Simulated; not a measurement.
## (Si)2/(Ge)2 zinc blende (110) superlattice on Ge (the substrate's cell is 0.3 % off cubic on its mesh, so the two in-plane strains differ)

A (110) superlattice of 2 layers of Si and 2 of Ge (both in the zinc blende type), in-plane lattice that of Ge; the cell holds Si4Ge4; the substrate's cell, relaxed on its own mesh, departs from cubic by 0.3 %.

These are PBE (plane waves to 420 eV, PAW) values and carry that method's errors. Scalar-relativistic, without spin–orbit coupling; PBE gaps are too small against experiment. Its k-point mesh 8×6×4, Fermi–Dirac width 0.01 eV.

| Quantity | Value |
|---|---|
| period | 7.85 Å |
| in-plane lattice vector | 4.078 Å |
| strain of bulk Si held on this lattice, in plane and along the normal | +5.42 and +5.13 %, then -1.89 % |
| PBE gap of the superlattice over the mesh and listed points off it | 0.16 eV |

```
GeSi
1.0
    4.07765     0.00000     0.00000
    0.00000     5.75065     0.00000
    0.00000     0.00000     7.84944
Si Ge
4 4
Cartesian
  0.00000   0.04143   0.01491
  2.03882   1.39623   0.01491
  2.03882   2.91676   1.85971
  0.00000   4.27155   1.85971
  0.00000  -0.02091   3.82476
  2.03882   1.45857   3.82476
  2.03882   2.85441   5.89931
  0.00000   4.33389   5.89931
```
